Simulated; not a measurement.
P interstitial started as a split pair with P in zinc-blende BP. Method: PBE, PAW (plane waves to 420 eV).

The input as run:

Input:
```yaml
crystal:
  lattice:
    - [9.09680816, 0.0, 0.0]
    - [0.0, 0.0, -9.09680816]
    - [0.0, 9.09680816, 0.0]
  atoms:
    - { symbol: B, position: [-0.0028455083, 0.0059358059, -0.0026897729] }
    - { symbol: B, position: [-0.0212623078, 0.2637376647, 0.2372027172] }
    - { symbol: B, position: [0.27448739, -0.0128942597, 0.2394477158] }
    - { symbol: B, position: [0.2523024566, 0.24779662, 0.0000019816] }
    - { symbol: P, position: [0.1272217593, 0.3763456623, 0.1231659013] }
    - { symbol: P, position: [0.3815774859, 0.1268052409, 0.1260905705] }
    - { symbol: P, position: [0.3828701739, 0.3811742646, 0.3782859016] }
    - { symbol: B, position: [-0.0226515933, -0.0087088313, 0.5075419023] }
    - { symbol: B, position: [-0.0017208459, 0.24885512, 0.7461869668] }
    - { symbol: B, position: [0.2500247931, 0.0069900221, 0.7496528146] }
    - { symbol: B, position: [0.2725014446, 0.2694652216, 0.5117053225] }
    - { symbol: P, position: [0.1248002766, 0.1264628597, 0.8748126848] }
    - { symbol: P, position: [0.1263774202, 0.3722907326, 0.6235495376] }
    - { symbol: P, position: [0.3833639117, 0.129094817, 0.6381617295] }
    - { symbol: P, position: [0.3749518707, 0.3760859539, 0.8774537364] }
    - { symbol: B, position: [0.0007073467, 0.501710237, -0.0004003659] }
    - { symbol: B, position: [-0.0031152723, 0.7504996293, 0.2486763339] }
    - { symbol: B, position: [0.2519124522, 0.497398273, 0.2524740255] }
    - { symbol: B, position: [0.248777244, 0.7513361844, 0.0009605258] }
    - { symbol: P, position: [0.1255010225, 0.6253444834, 0.3749979954] }
    - { symbol: P, position: [0.1238028351, 0.8766616096, 0.1315602726] }
    - { symbol: P, position: [0.3742557115, 0.6248943357, 0.1246890085] }
    - { symbol: P, position: [0.3881582486, 0.8674288176, 0.3706306111] }
    - { symbol: B, position: [0.0035862772, 0.4980845149, 0.4979102551] }
    - { symbol: B, position: [0.0016209756, 0.7510008452, 0.7496436813] }
    - { symbol: B, position: [0.2501048189, 0.5008914431, 0.7512665099] }
    - { symbol: B, position: [0.2532625046, 0.7471155024, 0.4979130098] }
    - { symbol: P, position: [0.1246867907, 0.6269780716, 0.8749504816] }
    - { symbol: P, position: [0.122985605, 0.880141717, 0.6192713361] }
    - { symbol: P, position: [0.3744813005, 0.6263676465, 0.6252014704] }
    - { symbol: P, position: [0.3734160173, 0.8758314886, 0.8763195031] }
    - { symbol: B, position: [0.5011412995, -0.0005974478, -0.0014738979] }
    - { symbol: B, position: [0.5041550431, 0.2503498079, 0.247039831] }
    - { symbol: B, position: [0.7475544626, -0.000591191, 0.2450477907] }
    - { symbol: B, position: [0.7446302416, 0.2526497619, -0.0059575697] }
    - { symbol: P, position: [0.6255445764, 0.1259445069, 0.3751319817] }
    - { symbol: P, position: [0.6248527628, 0.3771453026, 0.1232209748] }
    - { symbol: P, position: [0.8612219739, 0.1263194771, 0.1159397774] }
    - { symbol: P, position: [0.871624852, 0.3783152782, 0.3767490627] }
    - { symbol: B, position: [0.5072711374, 0.0017714195, 0.5024787619] }
    - { symbol: B, position: [0.5054805502, 0.252804945, 0.7573036364] }
    - { symbol: B, position: [0.748607976, 0.0000739987, 0.752932865] }
    - { symbol: B, position: [0.7481611831, 0.2513542906, 0.5046506156] }
    - { symbol: P, position: [0.6251642084, 0.125141483, 0.8758746694] }
    - { symbol: P, position: [0.6257068913, 0.3769436547, 0.6271450515] }
    - { symbol: P, position: [0.8690432902, 0.1255324801, 0.6321054351] }
    - { symbol: P, position: [0.875419976, 0.3764215114, 0.8733108288] }
    - { symbol: B, position: [0.498409697, 0.5016823794, 0.0004351181] }
    - { symbol: B, position: [0.5054443689, 0.7422567302, 0.2487523357] }
    - { symbol: B, position: [0.7481983269, 0.5024987481, 0.2492308119] }
    - { symbol: B, position: [0.7513659476, 0.7514784435, -0.000363124] }
    - { symbol: P, position: [0.6247049316, 0.6215550922, 0.3757933207] }
    - { symbol: P, position: [0.6240668515, 0.8733139656, 0.1242470738] }
    - { symbol: P, position: [0.8758026683, 0.6265120263, 0.1251259338] }
    - { symbol: P, position: [0.8603897284, 0.8683064786, 0.376981556] }
    - { symbol: B, position: [0.5017858227, 0.5031764119, 0.5007212106] }
    - { symbol: B, position: [0.4993553165, 0.7508164048, 0.7513720608] }
    - { symbol: B, position: [0.7515447248, 0.5014487976, 0.75051724] }
    - { symbol: B, position: [0.7445021741, 0.7433384242, 0.5015932407] }
    - { symbol: P, position: [0.6255393371, 0.6260274281, 0.8750033672] }
    - { symbol: P, position: [0.6261630413, 0.8737971089, 0.6268511974] }
    - { symbol: P, position: [0.8764427785, 0.624623915, 0.6254830962] }
    - { symbol: P, position: [0.8771978027, 0.8753989964, 0.874541013] }
    - { symbol: P, position: [0.0285296961, 0.0876919355, 0.326463496] }
    - { symbol: P, position: [0.22018708, 0.0932592083, 0.4252799369] }
  host:
    repeats: [2, 2, 2]
    atoms:
      - { symbol: B, position: [0.0, 0.0, 0.0] }
      - { symbol: B, position: [0.0, 0.5, 0.5] }
      - { symbol: B, position: [0.5, 0.0, 0.5] }
      - { symbol: B, position: [0.5, 0.5, 0.0] }
      - { symbol: P, position: [0.25, 0.25, 0.75] }
      - { symbol: P, position: [0.25, 0.75, 0.25] }
      - { symbol: P, position: [0.75, 0.25, 0.25] }
      - { symbol: P, position: [0.75, 0.75, 0.75] }
basis:
  ecutwfc: 420
  ecutrho_ratio: 4
  xc_grid: 2
kpoints:
  mp_grid: { grid: [2, 2, 2], shift: [0.5, 0.5, 0.5] }
hamiltonian:
  xc: pbe
  dispersion: none
  pseudopotentials: { kind: paw }
total_charge: 1
scf:
  n_extra_bands: 10
  occupations: { method: fermi_dirac, width: 0.01 }
relax:
  f_tol: 0.02
  max_steps: 90
checkpoint:
  write: qp1m0.run
  write_every: 1000
output:
  forces: true
  charged_corrections:
    epsilon: 9.158
    static_epsilon: 9.256
    defect_position: [0.125, 0.125, 0.375]
```

Program output, shortened and rounded:

```
Relaxation: its limit of steps is 90 (relax.max_steps)
WARN dft: RAYON_NUM_THREADS=4 ignored (pool sized by the plan → 4); use --threads N
Pseudopotentials: kind: paw
Pseudopotential: B, paw, valence charge 3
Pseudopotential: P, paw, valence charge 5
Functional definition: PBE
Crystal: 65 atoms, lattice volume = 752.778 Å³
Basis set: ecut = 420 eV, 14771 PW (Γ), exchange–correlation on 128×128×128 points (8 copies of the dense FFT grid, shifted against one another)
Bands: 140, of which v1, the nominal top of the filled ones, is band 130 counted from 1 (129 counted from 0)
Symmetry: 1 space group operations
Space group: P1 (ITA 1), of the structure as read, at distance tolerance 9.1e-5 Å
k-points: 4 of 8 (time reversal used)
Initial density: superposition of atomic densities (neutral atoms scaled as one to the charged cell's electrons …
Initial wavefunctions: pseudopotential atomic-orbital guess
Eigensolver: davidson
Functional: x = pbe(κ = 0.804, μ = 0.219515), c = pbe(β = 0.066725)
SCF iter   1: F=—  HF=-29956.085751 eV  |F-HF|=—  |Δ(HF+E_count)|=         —  Δρ=5.94e-3  dr2=1.30e0  ethr=1.77e-3  ⟨swp⟩=8.2  Hψ=3125  notcnv=0  defer=2
all-band conjugate gradients solve this SCF's bands
preconditioner: auto → Resta (q_TF=auto, 2.285 Å⁻¹)
SCF iter   2: F=—  HF=-29955.875479 eV  |F-HF|=—  |Δ(HF+E_count)|=   2.10e-1  Δρ=2.63e-3  dr2=1.67e-1  ethr=5.02e-4  ⟨swp⟩=3.2  Hψ=771  notcnv=0  defer=17
SCF iter   3: F=—  HF=-29955.847630 eV  |F-HF|=—  |Δ(HF+E_count)|=   2.78e-2  Δρ=8.35e-4  dr2=5.15e-3  ethr=6.43e-5  ⟨swp⟩=4.0  Hψ=997  notcnv=0  defer=17
SCF iter   4: F=—  HF=-29955.847742 eV  |F-HF|=—  |Δ(HF+E_count)|=   1.12e-4  Δρ=2.88e-4  dr2=2.18e-3  ethr=1.98e-6  ⟨swp⟩=2.8  Hψ=1123  notcnv=0  defer=17
SCF iter   5: F=—  HF=-29955.847515 eV  |F-HF|=—  |Δ(HF+E_count)|=   2.27e-4  Δρ=9.58e-5  dr2=1.96e-4  ethr=8.38e-7  ⟨swp⟩=2.0  Hψ=844  notcnv=0  defer=17
SCF iter   6: F=—  HF=-29955.847524 eV  |F-HF|=—  |Δ(HF+E_count)|=   8.86e-6  Δρ=3.69e-5  dr2=1.77e-5  ethr=7.55e-8  ⟨swp⟩=2.2  Hψ=930  notcnv=0  defer=17
SCF iter   7: F=-29955.847527 eV  HF=-29955.847527 eV  |F-HF|=1.42e-7  |Δ(HF+E_count)|=   3.18e-6  Δρ=9.07e-6  dr2=1.15e-6  ethr=3.85e-9  ⟨swp⟩=5.0  Hψ=1854  notcnv=0
SCF 1 converged in 7 iterations: F = -29955.847527 eV  dr2 = 1.15e-6
relax step   1: F+E_penalty+E_count = -29955.84752690 eV  Δ(F+E_penalty+E_count) = +0.000e0 eV  max|allowed force component| = 1.210e0 eV/Å  Δτ_max = 0.0000 Å  (7 SCF iters, dr2 threshold 1.00e-5 eV, accepted)
relax step   2: F+E_penalty+E_count = -29956.24664218 eV  Δ(F+E_penalty+E_count) = -3.991e-1 eV  max|allowed force component| = 5.057e-1 eV/Å  Δτ_max = 0.0508 Å  (5 SCF iters, dr2 threshold 9.15e-5 eV, accepted)
relax step   3: F+E_penalty+E_count = -29956.31933333 eV  Δ(F+E_penalty+E_count) = -7.269e-2 eV  max|allowed force component| = 9.709e-1 eV/Å  Δτ_max = 0.2000 Å  (5 SCF iters, dr2 threshold 1.60e-5 eV, accepted)
relax step   4: F+E_penalty+E_count = -29956.52881378 eV  Δ(F+E_penalty+E_count) = -2.095e-1 eV  max|allowed force component| = 3.154e-1 eV/Å  Δτ_max = 0.2000 Å  (4 SCF iters, dr2 threshold 1.00e-4 eV, accepted)
relax step   5: F+E_penalty+E_count = -29956.50510275 eV  Δ(F+E_penalty+E_count) = +2.371e-2 eV  max|allowed force component| = 4.890e-1 eV/Å  Δτ_max = 0.1218 Å  (5 SCF iters, dr2 threshold 1.05e-5 eV, rejected (line search))
relax step   6: F+E_penalty+E_count = -29956.55094619 eV  Δ(F+E_penalty+E_count) = -2.213e-2 eV  max|allowed force component| = 2.287e-1 eV/Å  Δτ_max = 0.0573 Å  (6 SCF iters, accepted)
relax step   7: F+E_penalty+E_count = -29956.55565352 eV  Δ(F+E_penalty+E_count) = -4.707e-3 eV  max|allowed force component| = 1.984e-2 eV/Å  Δτ_max = 0.0302 Å  (4 SCF iters, dr2 threshold 5.52e-6 eV, accepted)
relax step   8: F+E_penalty+E_count = -29956.55565373 eV  Δ(F+E_penalty+E_count) = -2.143e-7 eV  max|allowed force component| = 1.985e-2 eV/Å  Δτ_max = 0.0000 Å  (3 SCF iters, accepted)
NSCF: frozen V_eff on 4 k-points
the band table was solved once a step of the walk had ended and its energy, with any forces and stress, was formed, with the checks that follow a solve (2755 …
SCF converged after 3 iterations
Stability not checked: this state was not tested for a lower state beside it, because too few of the mixer's solves of this state at the end of the SCF gave a …
Free energy (F): -29956.555654 eV
Harris-Foulkes:  -29956.555654 eV  (|F-HF|=5.18e-9)
Internal energy: -29956.555654 eV  (E = F + TS)
E sigma→0 (E₀):  -29956.555654 eV
Fermi energy:    9.604830 eV
--- Per-component energies (eV) ---
  E_band       = 755.664414
  E_kinetic    = 3964.957198
  E_local      = -2207.193819  (includes V_loc(G=0)·N_el)
  E_nonlocal   = 1474.154545
  E_hartree    = 564.636199
  E_xc         = -3091.992057
  E_vxc        = -3271.622086  (∫ρ·V_xc dr)
  E_paw        = -21303.782310  (= ΣΔE_a)
  E_vpaw       = -333.904473  (= ΣTr[D̂ρ^β])
  E_aug_tail   = 0.000016  (compensation charges beyond the density's cutoff)
  E_ewald      = -9357.335425
  E_smearing   = -0.000000  (= −TS)
  E_closure    = 0.000000  (closes the sum)
  E_deformation_potential = 16.454602  (in the stress; not in F)
  Σ components = -29956.555654   (vs F -29956.555654, Δ=0.00e0)
  [band-id]    e_kinetic+e_local+e_nonlocal+2·e_hartree+e_vxc+e_vpaw+e_augmentation_tail = 755.663780   (vs E_band 755.664414, Δ=-6.35e-4)
--- Forces (eV/Å), atoms counted from 1 ---
  atom   1  B      0.00311295     0.00557967     0.00122478
  atom   2  B     -0.00759800    -0.01361616     0.01058012
  atom   3  B      0.00302401    -0.01048138    -0.00780423
  atom   4  B      0.00298149    -0.00259958     0.00142528
  atom   5  P      0.00185443    -0.00197467     0.00082818
  atom   6  P      0.00492546     0.00339319     0.00229259
  atom   7  P     -0.01051341     0.00937681     0.00012070
  atom   8  B     -0.01213244    -0.00396332    -0.00968474
  atom   9  B     -0.00275750     0.00195492    -0.00410442
  atom  10  B     -0.00056903    -0.00280884    -0.00281405
  atom  11  B      0.00725526     0.01401106     0.01196375
  atom  12  P     -0.00005112     0.00364778     0.00079096
  atom  13  P      0.00365540     0.00091816     0.00670596
  atom  14  P     -0.00026469    -0.00135241    -0.01254097
  atom  15  P     -0.00618837     0.00011835    -0.00215739
  atom  16  B     -0.00435600    -0.00086352    -0.00431437
  atom  17  B     -0.00005671    -0.00316524    -0.00151060
  atom  18  B     -0.00197871    -0.00163573    -0.00224600
  atom  19  B      0.00047311    -0.00288327     0.00452476
  atom  20  P      0.00135920     0.00286188     0.00408247
  atom  21  P      0.00340911    -0.00936510     0.00426351
  atom  22  P     -0.00220036    -0.00096573     0.00013106
  atom  23  P      0.00695589     0.01984894    -0.00095279
  atom  24  B      0.00195504     0.00027554    -0.00329613
  atom  25  B     -0.00824541     0.00248682    -0.00204965
  atom  26  B      0.00246277    -0.00167712    -0.00057321
  atom  27  B      0.00005194     0.00051643    -0.00167776
  atom  28  P      0.00440855    -0.00090266     0.00167030
  atom  29  P      0.00751649     0.00662602     0.00069359
  atom  30  P     -0.00541161     0.00195900     0.00127201
  atom  31  P     -0.00156145     0.00135486     0.00376787
  atom  32  B      0.00090040    -0.00018757     0.00011338
  atom  33  B      0.00526374    -0.00015418     0.00082838
  atom  34  B      0.00036829     0.00527093     0.00445876
  atom  35  B      0.00835748     0.00477659    -0.00353135
  atom  36  P      0.00306281     0.00129739     0.00090519
  atom  37  P     -0.00319266     0.00130213     0.00218212
  atom  38  P     -0.00196888    -0.00119836    -0.00373763
  atom  39  P      0.00748273    -0.00027042    -0.00422208
  atom  40  B      0.00322884    -0.00483731     0.00003132
  atom  41  B     -0.00453851    -0.00316343     0.00816406
  atom  42  B     -0.00073411     0.00147290     0.00039270
  atom  43  B     -0.00493679    -0.00174951     0.00199539
  atom  44  P      0.00232458     0.00320018     0.00356079
  atom  45  P      0.00210794    -0.00494382     0.00327225
  atom  46  P     -0.00417017    -0.00938806     0.00409306
  atom  47  P     -0.00037147    -0.00235946    -0.00257099
  atom  48  B      0.00023965     0.00037022     0.00090597
  atom  49  B     -0.00196486    -0.01346288    -0.00617211
  atom  50  B     -0.00192172    -0.00616392    -0.00112762
  atom  51  B     -0.00036855    -0.00149336    -0.00259271
  atom  52  P     -0.00174073     0.00614897    -0.00088744
  atom  53  P     -0.00255923     0.00115841    -0.00128314
  atom  54  P      0.00285537    -0.00196988     0.00054748
  atom  55  P     -0.00797626    -0.00196138     0.00154382
  atom  56  B     -0.00032179     0.00161455     0.00426518
  atom  57  B     -0.00097336    -0.00153537    -0.00407362
  atom  58  B      0.00119316    -0.00045657     0.00051315
  atom  59  B      0.00103538     0.00355132     0.00369061
  atom  60  P      0.00032479     0.00066736     0.00007572
  atom  61  P      0.00440746     0.00148283    -0.00366723
  atom  62  P      0.00001917     0.00066842    -0.00036960
  atom  63  P      0.00435369     0.00211924     0.00448029
  atom  64  P     -0.00350545     0.00794825    -0.01065033
  atom  65  P      0.00219206    -0.00443808    -0.00176796
  max |Σ_I F_I| component: 2.26e-5 eV/Å
--- Charged-cell corrections in eV (Makov–Payne, q = +1.000 e, ε = 9.256) ---
  F (periodic)     = -29956.555654  (uncorrected; the corrections below are reported, never added to it)
  E_corr1          = +0.242613  (monopole, q²α_M/2εL)
  F Makov-Payne    = -29956.313041  (F + E_corr1; no measured alignment; for a localised charge, not one spread in a band: unchecked)
  no potential alignment in this run, which stands beside a crystal …
--- Band table (eV) ---
--- Relaxed structure (8 steps of the walk, 7 accepted, 0 SCFs on fresh bases) ---
  F+E_penalty+E_count = -29956.55565373 eV   max|allowed force component| = 1.985e-2 eV/Å
  atoms:
    - { symbol: B, position: [-0.001857, 0.001288, -0.003294] }
    - { symbol: B, position: [-0.018479, 0.266029, 0.231505] }
    - { symbol: B, position: [0.258224, -0.008956, 0.242477] }
    - { symbol: B, position: [0.249484, 0.251211, 0.000312] }
    - { symbol: P, position: [0.124970, 0.378436, 0.122263] }
    - { symbol: P, position: [0.375629, 0.127523, 0.124780] }
    - { symbol: P, position: [0.378336, 0.378494, 0.375375] }
    - { symbol: B, position: [-0.007366, -0.008981, 0.508298] }
    - { symbol: B, position: [0.001047, 0.251240, 0.750074] }
    - { symbol: B, position: [0.252288, 0.001182, 0.753560] }
    - { symbol: B, position: [0.268848, 0.266069, 0.518665] }
    - { symbol: P, position: [0.125269, 0.126084, 0.875141] }
    - { symbol: P, position: [0.125528, 0.378528, 0.628116] }
    - { symbol: P, position: [0.388890, 0.129575, 0.638821] }
    - { symbol: P, position: [0.375986, 0.376769, 0.877027] }
    - { symbol: B, position: [-0.000338, 0.501555, -0.001365] }
    - { symbol: B, position: [-0.000197, 0.748811, 0.249767] }
    - { symbol: B, position: [0.249376, 0.499911, 0.251094] }
    - { symbol: B, position: [0.250476, 0.747805, -0.001336] }
    - { symbol: P, position: [0.125252, 0.624977, 0.375167] }
    - { symbol: P, position: [0.123725, 0.871584, 0.120399] }
    - { symbol: P, position: [0.374537, 0.625028, 0.125928] }
    - { symbol: P, position: [0.380130, 0.871372, 0.376553] }
    - { symbol: B, position: [0.001122, 0.499892, 0.499232] }
    - { symbol: B, position: [8.60066e-05, 0.747631, 0.751805] }
    - { symbol: B, position: [0.250879, 0.501614, 0.751818] }
    - { symbol: B, position: [0.250738, 0.748739, 0.500625] }
    - { symbol: P, position: [0.125256, 0.624624, 0.875273] }
    - { symbol: P, position: [0.126750, 0.871336, 0.630110] }
    - { symbol: P, position: [0.376154, 0.625331, 0.626016] }
    - { symbol: P, position: [0.375594, 0.874391, 0.876470] }
    - { symbol: B, position: [0.499801, 8.75892e-05, 0.000629] }
    - { symbol: B, position: [0.500151, 0.251231, 0.250861] }
    - { symbol: B, position: [0.746861, 0.001316, 0.248092] }
    - { symbol: B, position: [0.742985, 0.254349, -0.007093] }
    - { symbol: P, position: [0.625213, 0.126086, 0.375186] }
    - { symbol: P, position: [0.623421, 0.376820, 0.124417] }
    - { symbol: P, position: [0.861391, 0.129704, 0.111302] }
    - { symbol: P, position: [0.872228, 0.378370, 0.374939] }
    - { symbol: B, position: [0.503551, 0.001193, 0.502188] }
    - { symbol: B, position: [0.507319, 0.254343, 0.757245] }
    - { symbol: B, position: [0.750663, 7.84823e-05, 0.749700] }
    - { symbol: B, position: [0.750384, 0.251168, 0.499519] }
    - { symbol: P, position: [0.625161, 0.124944, 0.875086] }
    - { symbol: P, position: [0.627100, 0.376804, 0.625941] }
    - { symbol: P, position: [0.874933, 0.127522, 0.625688] }
    - { symbol: P, position: [0.874551, 0.376789, 0.873343] }
    - { symbol: B, position: [0.499427, 0.502183, 0.000983] }
    - { symbol: B, position: [0.501925, 0.747616, 0.250029] }
    - { symbol: B, position: [0.748688, 0.501545, 0.249595] }
    - { symbol: B, position: [0.749924, 0.750960, -0.000143] }
    - { symbol: P, position: [0.625368, 0.624616, 0.375167] }
    - { symbol: P, position: [0.623995, 0.874354, 0.124871] }
    - { symbol: P, position: [0.874427, 0.625332, 0.124392] }
    - { symbol: P, position: [0.870524, 0.871626, 0.373730] }
    - { symbol: B, position: [0.501941, 0.501631, 0.500784] }
    - { symbol: B, position: [0.500626, 0.750967, 0.750547] }
    - { symbol: B, position: [0.751088, 0.502179, 0.749371] }
    - { symbol: B, position: [0.748718, 0.747803, 0.500370] }
    - { symbol: P, position: [0.625271, 0.625935, 0.875189] }
    - { symbol: P, position: [0.626491, 0.874361, 0.625458] }
    - { symbol: P, position: [0.875996, 0.625020, 0.624422] }
    - { symbol: P, position: [0.874892, 0.874362, 0.873856] }
    - { symbol: P, position: [0.046427, 0.083632, 0.296234] }
    - { symbol: P, position: [0.203575, 0.083869, 0.453588] }
```
